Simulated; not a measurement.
Mg2Ge: strain along the normal

Mg2Ge (antifluorite, Fm-3m, 20.703 Å³/atom at rest) under an equal strain ε in the (001) plane with the normal axis free, as in a coherent film. LDA in a plane-wave DFT program (PAW, default set), 420 eV, 13×13×13 Γ-centred mesh, Fermi-Dirac smearing 0.05 eV; ions are relaxed within the symmetry of each cell.

Here s stands for strain and y for normal strain.

| strain (%) | normal strain (%) |
|---|---|
| -3.00 | ? |
| -1.50 | 0.64 |
| -1.00 | 0.42 |
| -0.50 | 0.21 |
| 0.00 | 0.00 |
| 0.50 | -0.21 |
| 1.00 | -0.41 |
| 1.50 | -0.60 |

### Question
Fit y against s with a straight line, and predict the withheld value at s = -3.00.

### Answer
Means: s 0, y 0.007. About the means, the sum of products is -2.9000 and the sum of squares of s is 7.0000; the slope is their ratio. Least squares gives y = 0.007 - 0.4143·s. Residuals (row less fit): 0.012, -0.001, -0.004, -0.007, -0.010, -0.003, 0.014; standard error 0.010 (degrees of freedom: 5). The slope, -0.41, is the elastic response of the normal axis, −2C12/C11 for this plane. At the withheld row, y = 0.007 - 0.4143 × (-3.0) = 1.250%. The calculation gives 1.33%, 0.080% above the prediction (4.1 % of the range of y, the withheld row included). The row lies outside the fitted rows, so this is an extrapolation. From the scatter of the fitted rows alone, a prediction at this place has a standard error of 0.016%, so the miss is 5.0 times that.

One order more, fitted to all 13 runs of the series, follows each within 0.01, so the miss is the next term of a smooth law. This level leaves no gap over 0.05 eV at strain -3.00, -1.50, -1.00, 1.00, 1.50, where the mesh may be coarse. Rows are the converged runs of the series near zero and its far end; series whose fitted rows scatter by over a few per cent of the range, as at a crossing or softening among them, aren't shown in this form. Most that stay on the fit to the last digits aren't either.
